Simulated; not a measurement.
Consider interstitial Li in CaCl2 (P4_2/mnm), charge state +1. The step: one Li atom jumps by itself; the atom moves 2.06 Å along (0.00, 0.00, 0.49) of the unit cell; the moving atom starts with neighbours 2 Cl at 2.38, 2 Cl at 2.39 Å and ends with 2 Cl at 2.38, 2 Cl at 2.39 Å. DFT values are from the program (plane-wave PAW, 420 eV unless said) in a cell of 72 host sites, spin-restricted, static, with no finite-size correction. The host is the high-temperature, rutile-type form of CaCl2, held in its tetragonal cell; at room temperature CaCl2 is orthorhombic (Pnnm), and the barrier there may differ. The charge state is imposed; whether it is stable for some Fermi level was not computed. Sites that were not tried may lie lower. For the PBE band: the saddle point's order was not checked, and it lies on a symmetry element of the cell, where a band can be held.

| Level | Forward barrier (eV) | Cost of the band or of the saddle's single point |
|---|---|---|
| PBE, the Γ point alone, band relaxed | 0.07 | about 40 core-minutes (a rough figure) |
| PBE, a 2×2×2 k-point mesh shifted by half a step, same geometries | 0.07 | very roughly 7 core-minutes |

The program is a first-principles code.
